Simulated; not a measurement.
Reference: GaN (P6_3mc), PBE with spin-orbit coupling, rigid bands (plane waves, PAW); axes and stresses refer to this cell.

```
GaN
1.0
    3.18259     0.00000     0.00000
   -1.59130     2.75620     0.00000
    0.00000     0.00000     5.18543
Ga N
2 2
Cartesian
  0.00000   1.83747  -0.00419
  1.59130   0.91873   2.58852
  0.00000   1.83747   1.94873
  1.59130   0.91873   4.54144
```

- Seebeck coefficient, p-type 1e19 cm⁻³ = 422 μV/K
- electron mass along z = 0.170 mₑ
- band gap = 1.93 eV

**Question.** Change: uniaxial stress along a of 8 GPa (compression positive). What happens to Seebeck coefficient, p-type 1e19 cm⁻³, electron mass along z, band gap?

**Answer.** Seebeck coefficient, p-type 1e19 cm⁻³ drops to 325 μV/K; electron mass along z moves little, to 0.171 mₑ; band gap decreases to 1.85 eV.

Masses are for dilute carriers at 300 K, harmonic means over directions unless an axis is named. Seebeck coefficients are for the stated density at 300 K, with one relaxation time for all states and whether or not that doping can be reached. Stresses and pressures are the targets of the relaxation.  The structure type is held under load, also where the real crystal would transform.
